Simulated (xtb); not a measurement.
xtb 6.7.1, GFN2-xTB: Cr(NMe)(NtBu)(Br)(OSiH3) (C[N]=[Cr]([Br])(=[N]C(C)(C)C)[O][SiH3]), 26 atoms. The geometry is a generated start, not checked to be a minimum at this level.

```
Property                  Result
-----------------  -------------
run flags                 --grad
method                  GFN2-xTB
--acc                1 (default)
--etemp (K)        300 (default)
basis functions               77
valence electrons             68
```

```xyz
26

Cr    -1.2258     0.8289    -0.1280
N     -2.3044    -0.3843     0.1163
C     -2.9959    -1.5653     0.3769
H     -2.4422    -2.4208    -0.0353
H     -3.0966    -1.7110     1.4603
H     -3.9979    -1.5466    -0.0700
N      0.3220     0.4610     0.2737
C      1.4542    -0.1892     0.7675
C      2.6537     0.0347    -0.1686
C      1.7572     0.3940     2.1637
C      1.1440    -1.6935     0.8898
H      3.5396    -0.4527     0.2328
H      2.4357    -0.3748    -1.1533
H      2.8505     1.0998    -0.2718
H      2.6105    -0.1153     2.6027
H      1.9754     1.4565     2.0835
H      0.8881     0.2676     2.8069
H      1.9708    -2.2170     1.3603
H      0.2433    -1.8228     1.4865
H      0.9691    -2.1124    -0.0995
Br    -1.8116     2.4401     1.4042
O     -1.3107     1.4590    -1.7627
Si    -1.3918     1.9454    -3.2957
H     -2.5008     1.2097    -3.9195
H     -0.0931     1.6203    -3.9007
H     -1.6431     3.3887    -3.2198
```

Charge 0 and multiplicity 1 are set for this test and not shown to be the ground state.

One run each on 1 thread. Values of broydamp tried: 0.02, 0.05, 0.1, 0.2, 0.4 (default), 0.6, 0.8, 1.

### Question
Which value of broydamp needs the fewest SCC iterations, and what happens away from it?

### Answer
Fewest SCC iterations, within one of each other: 0.1 with 23, 0.4 (default) with 22. The count rises to 33 at 0.02. All converge to one solution.

```csv
broydamp,SCC iterations,end
0.02,33,same solution
0.05,26,same solution
0.1,23,same solution
0.2,24,same solution
0.4 (default),22,same solution
0.6,24,same solution
0.8,24,same solution
1,27,same solution
```
